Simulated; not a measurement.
## A computed series for CuI: response to strain

The reference is CuI in the zinc blende structure (space group F-43m, No. 216).

```
CuI
1.0
    0.00000     2.96966     2.96966
    2.96966     0.00000     2.96966
    2.96966     2.96966     0.00000
Cu I
1 1
Direct
  0.00000   0.00000   0.00000
  0.25000   0.25000   0.25000
```

Strains are applied to the cell and any free atomic positions relax.

Computed with PBEsol, PAW, 420 eV (no spin-orbit coupling).

Notes on the quantities. energy relative to the base: free energy F.

```csv
isotropic strain (%),energy relative to the base (meV/atom)
-2,15.8
-1.5,8.7
-1,3.8
0,0.0
1,3.5
1.5,7.7
2,13.4
2.5,?
3,28.9
```

Task: Fit ΔE = Aε² + Bε³ (ε in %) to the rows shown and predict the withheld row.

Result: Least squares on the printed values gives A = 3.65 and B = -0.15 meV/atom (largest residual 0.0 meV/atom); this predicts 20.5 meV/atom, and the run gives 20.5 meV/atom, in agreement.

No phonon test of stability was made. The final runs are not spin-polarised.
